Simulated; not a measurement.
## Electron-phonon data for TiO (P-62m)

Here is the system:

```
CELL_PARAMETERS angstrom
      4.95837     0.00000     0.00000
     -2.47918     4.29407     0.00000
      0.00000     0.00000     2.83563
ATOMIC_POSITIONS crystal
  Ti 0.66667 0.33333 0.50000
  Ti 0.33333 0.66667 0.50000
  Ti 0.00000 0.00000 0.00000
  O  0.60526 0.60526 0.00000
  O  0.00000 0.39474 0.00000
  O  0.39474 0.00000 0.00000
```

All values below come from PBEsol, DFPT electron-phonon coupling, linearised Boltzmann equation (plane waves, PAW, scalar-relativistic). How the cell was made: relaxed with this functional, without spin-orbit coupling.

- resistivity at 300 K: 23 μΩ·cm
- resistivity at 77 K: 0.99 μΩ·cm
- electron mean free path at 300 K (weighted by the current that each state carries): 21 (x), 21 (y), 24 (z) nm
- electron-phonon coupling λ: 0.097
- transport coupling λ_tr: 0.100 (x), 0.100 (y), 0.116 (z)
- logarithmic mean phonon energy: 36 meV
- density of states at the Fermi level: 0.31 states/(eV·spin·cell)
- Hall coefficient at 300 K: -98 ×10⁻¹¹ m³/C

A metal at this level (no band gap). Only scattering by harmonic phonons is included (no impurities, grain boundaries, electron-electron scattering or thermal expansion). Spin-orbit coupling is left out. Few carriers conduct, so the values hang on small band overlaps. Halving the electron mesh (20x20x28) moves the resistivity by up to 10 % at 300 K, the mean free path by up to 9 %, the coupling by up to 2 %, and the Hall coefficient by up to 34 %, so that its value is rough. Smearing 0.20 eV; phonons on a 3x3x5 q mesh, which this run doesn't test and which matters most at low temperature.

Computed structure with no diffraction record at hand here (it may be known, metastable or hypothetical): TiO (P-62m).
